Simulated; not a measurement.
Cell of a hypothetical (BaO)2/(AgBr)2 (001) superlattice on BaO, built from rock salt layers, with its geometry taken from a PBE run. The two AgBr layers have parted in it, which leaves a gap around z = 7.9 Å, so that the AgBr part is no longer rock salt:

```xyz
8
Lattice="3.9412 0.0000 0.0000 0.0000 3.9412 0.0000 0.0000 0.0000 12.7586" Properties=species:S:1:pos:R:3 pbc="T T T"
Ba     0.0000     0.0000     0.1354
O      1.9706     1.9706     0.2566
Ba     1.9706     1.9706     2.9468
O      0.0000     0.0000     2.8256
Ag     0.0000     0.0000     5.1970
Br     1.9706     1.9706     6.1569
Ag     1.9706     1.9706    10.6438
Br     0.0000     0.0000     9.6839
```

Method: HSE06 (plane waves to 420 eV, PAW). No spin–orbit coupling. Its k-point mesh 4×4×2, Fermi–Dirac width 0.01 eV. HSE06 ran on meshes of its own (4×4×2); its edges and gaps are taken over the mesh and over extra points off it, mostly where PBE has its edges.

Q: Give the plane-averaged electrostatic potential energy of an electron along the normal (the smooth PAW potential), about its mean over the cell.

A: (z (Å), V (eV)): (0.000, -7.14); (0.142, -7.87); (0.284, -7.78); (0.425, -6.86); (0.567, -5.25); (0.709, -3.18); (0.851, -0.85); (0.992, 1.16); (1.134, 2.52); (1.276, 3.43); (1.418, 3.88); (1.559, 3.99); (1.701, 3.81); (1.843, 3.24); (1.985, 2.22); (2.126, 0.71); (2.268, -1.46); (2.410, -3.75); (2.552, -5.72); (2.693, -7.18); (2.835, -7.89); (2.977, -7.76); (3.119, -6.84); (3.261, -5.33); (3.402, -3.40); (3.544, -1.52); (3.686, -0.02); (3.828, 1.35); (3.969, 2.46); (4.111, 3.10); (4.253, 3.14); (4.395, 2.66); (4.536, 1.90); (4.678, 1.04); (4.820, 0.21); (4.962, -0.53); (5.103, -1.12); (5.245, -1.65); (5.387, -2.46); (5.529, -3.63); (5.670, -4.77); (5.812, -5.44); (5.954, -5.49); (6.096, -4.98); (6.238, -4.07); (6.379, -2.81); (6.521, -1.05); (6.663, 1.15); (6.805, 3.51); (6.946, 5.52); (7.088, 6.79); (7.230, 7.47); (7.372, 7.91); (7.513, 8.19); (7.655, 8.36); (7.797, 8.45); (7.939, 8.47); (8.080, 8.43); (8.222, 8.33); (8.364, 8.13); (8.506, 7.81); (8.647, 7.32); (8.789, 6.53); (8.931, 5.06); (9.073, 2.92); (9.215, 0.56); (9.356, -1.55); (9.498, -3.18); (9.640, -4.34); (9.782, -5.15); (9.923, -5.53); (10.065, -5.32); (10.207, -4.50); (10.349, -3.31); (10.490, -2.21); (10.632, -1.50); (10.774, -0.98); (10.916, -0.35); (11.057, 0.41); (11.199, 1.26); (11.341, 2.11); (11.483, 2.82); (11.624, 3.19); (11.766, 2.99); (11.908, 2.21); (12.050, 1.01); (12.192, -0.39); (12.333, -1.96); (12.475, -3.92); (12.617, -5.77)
